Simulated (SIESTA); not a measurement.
## Converging the k-point mesh: C (R-3m, 2 atoms in the cell)

```xyz
2
Lattice="0.0000 1.7924 1.7924 1.7924 0.0000 1.7924 1.7924 1.7924 0.0000" Properties=species:S:1:pos:R:3 pbc="T T T"
C      0.0289     0.0289     0.0289
C      0.8962     0.8962     0.8962
```

Method: GGA PBE, numerical atomic orbitals DZP, PseudoDojo PBE standard norm-conserving potentials (rewritten from UPF to PSML) (SIESTA).

Base settings: XC.functional = GGA; XC.authors = PBE; potentials = PseudoDojo PBE standard; PAO.BasisSize = DZP; PAO.EnergyShift = 0.01 Ry; MeshCutoff = 350 Ry; kgrid.MonkhorstPack = 5 5 5; OccupationFunction = FD; ElectronicTemperature = 116.05 K; MaxSCFIterations = 150.

The second cell is the first with its lattice scaled by 0.98.

Only quantities that move along the ladder and can be compared are tabulated.

Core times come from one kind of shared machine, to one figure; runs under 30 s give none.

The starting cell has typed, rounded lattice constants, without a prior relaxation at this level. Its lattice was rescaled by up to half a per cent. One atom was moved a little off its site on purpose. Values carry the incompleteness of an atom-centred basis. In the base run, with a pressure of about 4 GPa the cell is away from its equilibrium volume at this level. In the base run, forces exceed 1 eV/Å.

| kgrid.MonkhorstPack | free energy less the last step's (meV/atom) | energy of the compressed cell less the first (meV/atom) | pressure (GPa) | largest difference of a force vector from the last step's (eV/Å) | core time / last (rough) |
|---|---|---|---|---|---|
| 3 3 3 | 294.11 | 48.07 | 8.60 | 0.265 | – |
| 4 4 4 | 66.77 | 38.77 | 4.24 | 0.083 | – |
| 5 5 5 | 17.15 | 37.36 | 3.55 | 0.026 | – |
| 6 6 6 | 4.97 | 37.33 | 3.57 | 0.008 | – |
| 7 7 7 | 1.55 | 37.32 | 3.55 | 0.003 | – |
| 8 8 8 | 0.49 | 37.32 | 3.53 | 0.001 | – |
| 9 9 9 | 0.15 | 37.28 | 3.51 | 0.000 | – |
| 10 10 10 | 0.04 | 37.26 | 3.50 | 0.000 | – |
| 11 11 11 | 0.02 | 37.26 | 3.50 | 0.000 | – |
| 12 12 12 | 0.01 | 37.26 | 3.50 | 0.000 | – |
| 14 14 14 | 0.00 | 37.26 | 3.50 | 0.000 | 0.1 |
| 15 15 15 | 0.00 | 37.27 | 3.50 | 0.000 | 0.1 |
| 17 17 17 | 0.00 | 37.27 | 3.50 | 0.000 | 0.2 |
| 18 18 18 | 0.00 | 37.27 | 3.50 | 0.000 | 0.2 |
| 20 20 20 | 0.00 | 37.27 | 3.50 | 0.000 | 0.3 |
| 23 23 23 | 0.00 | 37.27 | 3.50 | 0.000 | 0.4 |
| 25 25 25 | 0.00 | 37.27 | 3.50 | 0.000 | 0.5 |
| 31 31 31 | 0.00 | 37.27 | 3.50 | 0.000 | 1 |

Coarsest kgrid.MonkhorstPack that holds the forces within 0.02 eV/Å of the last step, with all finer ones: 6 6 6; the step before is off by 0.026 eV/Å.

Coarsest kgrid.MonkhorstPack that holds the energy of the compressed cell less the first within 0.5 meV/atom of the last step, with all finer ones: 5 5 5; the step before is off by 1.5 meV/atom.

Coarsest kgrid.MonkhorstPack that holds the pressure within 1 GPa of the last step, with all finer ones: 4 4 4; the step before is off by 5.1 GPa.

The energy difference between the two cells stays within 1 meV/atom of the last step's from 5 5 5 on, the total only from 8 8 8 on: much of the error is common to both cells and cancels.
